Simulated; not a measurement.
O vacancy + O vacancy (V_O+V_O) in alpha quartz (start: the O site; O 2.65 Å away; 72-site cell, 2×2×2 Γ-centred sampling), charge +1. All values below come from PBE, PAW (plane waves to 420 eV).

```
Property                                               Value
--------------------------------------------  --------------
total energy of the defect cell               -41440.3098 eV
total energy of the perfect cell              -42577.7781 eV
μ(O) in O2 molecule in a box, atoms added −2    -564.9684 eV
Δμ(O), Si-rich                                     -4.164 eV
valence-band maximum on the cell's zero             1.990 eV
image correction with alignment                     0.230 eV
Fermi level above the maximum                        2.30 eV
```

Problem. Work out the formation energy.

Solution. E_f = E(defect) − E(perfect) − Σ n μ + q (E_VBM + E_F) + E_corr = 1137.468 − (1138.264) + (4.290) + (0.230) = 3.72 eV. This is the value for this cell, not the dilute limit: the potential alignment is doubtful and the strain field reaches the edge of the cell.
